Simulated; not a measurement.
Start of a relaxation of GaN-ML on WS2 (WS2 trigonal-prismatic (1H); with S of the lower layer towards Ga/N of the upper; GaN-ML a predicted or substrate-bound sheet, here free; layers strained to one cell):

```xyz
5
Lattice="3.1594 0.0000 0.0000 -1.5797 2.7361 0.0000 0.0000 0.0000 24.4900" Properties=species:S:1:pos:R:3 pbc="T T T"
S      1.5797     0.9120     9.0000
W      0.0000     1.8241    10.5700
S      1.5797     0.9120    12.1400
Ga     0.0000     1.8241    15.4900
N      0.0000     0.0000    15.4900
```

Method: PBE (plane waves to 420 eV, PAW). No spin–orbit coupling. Its k-point mesh 12×12×1, Fermi–Dirac width 0.01 eV. A dipole correction is on.

Without a dispersion term the force test is met over a range of spacings. Held fixed: the whole cell; free forces relaxed under 0.012 eV/Å.

What does it relax into, and how much energy is released?

The energy falls by 0.018 eV, and the end has space group P3m1, which the start had and the run cannot lower; the largest move of an atom within the cell is 0.416 Å (N5).

```xyz
5
Lattice="3.1594 0.0000 0.0000 -1.5797 2.7361 0.0000 0.0000 0.0000 24.4900" Properties=species:S:1:pos:R:3 pbc="T T T"
S      1.5797     0.9120     8.7128
W      0.0000     1.8241    10.2941
S      1.5797     0.9120    11.8754
Ga     0.0000     1.8241    15.9021
N      0.0000     0.0000    15.9055
```
